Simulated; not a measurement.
## Short convergence ladders for a (001) slab of KBr (cut from a parent of space group no. 225; 8 atoms in the cell)

```yaml
crystal:
  lattice:
    - [4.64357, 0.00000, 0.00000]
    - [-4.64357, 4.64357, 0.00000]
    - [0.00000, 0.00000, 23.85049]
  atoms:
    - { symbol: Br, position: [0.00000, 0.50000, 0.43117] }
    - { symbol: Br, position: [0.00000, 0.00000, 0.29350] }
    - { symbol: Br, position: [0.00000, 0.50000, 0.70651] }
    - { symbol: Br, position: [0.00000, 0.00000, 0.56883] }
    - { symbol: K, position: [0.00000, 0.00000, 0.43117] }
    - { symbol: K, position: [0.00000, 0.50000, 0.29350] }
    - { symbol: K, position: [0.00000, 0.00000, 0.70651] }
    - { symbol: K, position: [0.00000, 0.50000, 0.56883] }
```

Base method: PBE (plane waves, PAW).

Base settings: basis.ecutwfc = 420 eV; kpoints.mp_grid.grid = 5 5 1; hamiltonian.xc = pbe; hamiltonian.pseudopotentials = {kind: paw} (the program's default PAW files); scf.occupations.method = fermi_dirac; scf.occupations.width = 0.01 eV.

The count of work is k-points × plane waves × bands × iterations; it is no time. Core times come from one kind of shared machine, to one figure; runs under 30 s give none.

**The vacuum**

The mesh stays at the base's, so the ladder's end is converged at best in this setting alone.

Only quantities that move along the ladder and can be compared are tabulated.

| vacuum between outermost atoms (Å) | free energy less the last step's (meV/atom) | largest difference of a force vector from the last step's (eV/Å) | gap on the mesh (eV) | count of work / last |
|---|---|---|---|---|
| 3.0 | -12.88 | 0.534 | 4.518 | 0.28 |
| 4.0 | -20.62 | 0.135 | 4.329 | 0.30 |
| 5.0 | -6.07 | 0.046 | 4.202 | 0.32 |
| 6.0 | -1.58 | 0.012 | 4.174 | 0.34 |
| 7.0 | -0.40 | 0.003 | 4.213 | 0.36 |
| 8.0 | -0.10 | 0.001 | 4.275 | 0.38 |
| 10.0 | -0.01 | 0.000 | 4.365 | 0.43 |
| 12.0 | 0.00 | 0.000 | 4.401 | 0.47 |
| 14.0 | 0.00 | 0.000 | 4.412 | 0.60 |
| 17.0 | 0.00 | 0.000 | 4.416 | 0.67 |
| 20.0 | 0.00 | 0.000 | 4.416 | 0.75 |
| 25.0 | 0.00 | 0.000 | 4.416 | 0.87 |
| 30.0 | 0.00 | 0.000 | 4.416 | 1.0 |

Smallest vacuum between outermost atoms (Å) that holds the gap on the mesh within 0.02 eV of the last step, with all finer ones: 12.0; the step before is off by 0.051 eV.

Smallest vacuum between outermost atoms (Å) that holds the forces within 0.02 eV/Å of the last step, with all finer ones: 6.0, at 0.34 of the last step's count of work; the step before is off by 0.046 eV/Å.

Smallest vacuum between outermost atoms (Å) that holds the free energy within 0.5 meV/atom of the last step, with all finer ones: 7.0, at 0.36 of the last step's count of work; the step before is off by 1.6 meV/atom.

**The plane-wave cutoff**

The mesh stays at the base's, so the ladder's end is converged at best in this setting alone.

Only quantities that move along the ladder and can be compared are tabulated.

```tsv
basis.ecutwfc	free energy less the last step's (meV/atom)	gap on the mesh (eV)	count of work / last
210 eV	635.78	4.486	0.11
250 eV	150.42	4.444	0.14
295 eV	21.03	4.416	0.18
355 eV	0.94	4.412	0.27
420 eV	0.43	4.412	0.35
505 eV	0.08	4.412	0.47
630 eV	0.02	4.412	0.65
840 eV	0.00	4.412	1.0
```

Coarsest basis.ecutwfc that holds the free energy within 5 meV/atom of the last step, with all finer ones: 355 eV, at 0.27 of the last step's count of work; the step before is off by 21 meV/atom.

Coarsest basis.ecutwfc that holds the gap on the mesh within 0.05 eV of the last step, with all finer ones: 250 eV, at 0.14 of the last step's count of work; the step before is off by 0.074 eV.

**The depth of the relaxed slab**

On a (001) slab of KBr (cut from a parent of space group no. 225; 4 atoms in the cell), and deeper slabs.

In this ladder: relax = atoms; relax.f_tol = 0.02 eV/Å.

Surface energy = (E_slab − N e_bulk)/2A, with e_bulk from the bulk crystal on its finest mesh (165 k-points); errors per atom of slab and bulk, whose meshes differ, grow with N. So does a release of strain: the lattice constants weren't relaxed at this level and leave the crystal compressed, and a slab with free atoms can expand along its normal, while the bulk crystal is held. The fall of the surface energy with depth is therefore no property of the surface alone.

The mesh stays at the base's, so the ladder's end is converged at best in this setting alone.

Only quantities that move along the ladder and can be compared are tabulated.

| atoms | surface energy (J/m²) | gap on the mesh (eV) | relaxation steps | core time / last (rough) |
|---|---|---|---|---|
| 4 | 0.091 | 4.443 | 3 | – |
| 12 | 0.084 | 4.401 | 3 | 0.3 |
| 16 | 0.079 | 4.391 | 4 | 0.4 |
| 20 | 0.075 | 4.387 | 6 | 1 |

State of the surface energy at the end of the ladder: still drifting one way, by 0.009 J/m² over the last two steps, so the last step is no safe reference.

Smallest size that holds the gap on the mesh within 0.02 eV of the last step, with all finer ones: 12, at about 0.3 of the last step's time; the step before is off by 0.056 eV.

On the base run: the starting cell has typed, rounded lattice constants, without a prior relaxation at this level. The slab is cut from that crystal, and its faces are unrelaxed. Its lattice was rescaled by up to half a per cent. Spin polarisation is off, though cut faces can carry moments; a gap of a slab can lie between surface states.

Keys are those of the program.
